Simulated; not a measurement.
Space group F-43m (No. 216); a = 4.521 Å, b = 4.521 Å, c = 4.521 Å, α = 90.00°, β = 90.00°, γ = 90.00°

```json
[
 {"atom": "P", "site": "4d", "symmetry": "-43m", "x": "0.7500", "y": "0.7500", "z": "0.7500"},
 {"atom": "B", "site": "4a", "symmetry": "-43m", "x": "0.0000", "y": "0.0000", "z": "0.0000"}
]
```
(The calculation used a cell of 2 atoms; values per cell refer to that cell.)

Dynamical quadrupoles are not included in the interpolation of the phonons between the solved wave vectors.

Q: What linear thermal expansion coefficient does quasi-harmonic lattice dynamics on PBEsol density-functional theory (plane waves, PAW) give at 800 K, and what isobaric heat capacity per mole of formula units and Grüneisen parameter?

A: α = 5.7 × 10⁻⁶ K⁻¹; C_P = 46.3 J/(mol K); γ = 0.85. No phase change or melting is allowed for: the numbers belong to this structure as given.

The PAW data sets were generated under PBE and serve the other functionals too.

The program is an electronic-structure code.
